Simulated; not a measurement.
**H2O on the (000-1) surface of 4H silicon carbide (H on every top atom; a constructed slab, bottom: 1 H on 1 bottom sites), one in a cell of 33 Å², started at the site 'hollow H-H-H over Si at depth 1.7 Å'**

Method: HSE06, at the PBE geometry (plane waves to 420 eV, PAW).

Slab: 43 atoms, 10.8 Å thick at the start with caps and adatoms under the adsorbate (thin: gaps and levels are the slab's own); k 3x3x1, smearing 0.01 eV, dipole-corrected; single point; no symmetry held, on the structure that PBE left; no spin, no spin-orbit, no U, no dispersion correction. At the end no host atom lies within bonding distance. In PBE it is, or lies within 0.03 eV of, the lowest of the starts that converged; the order may differ at this level.

| Item | Value |
|---|---|
| adsorption energy against H2O(g) at the same level | -0.046 eV |
| gap of the slab on its k-mesh | 3.44 eV |
| highest filled level below the top vacuum level | 4.71 eV |
| change of the step from the bottom to the top vacuum level, against the clean slab | 0.15 eV |
| height of the binding atom over the mean of the host atoms within 0.3 Å of the top one | 2.587 Å |
| nearest host atoms of the binding atom | H at 2.95 Å, H at 3.26 Å, H at 3.28 Å |
| cost | roughly 30 core-minutes |

A negative adsorption energy means that the adsorbate is more stable on the surface than in its reference.
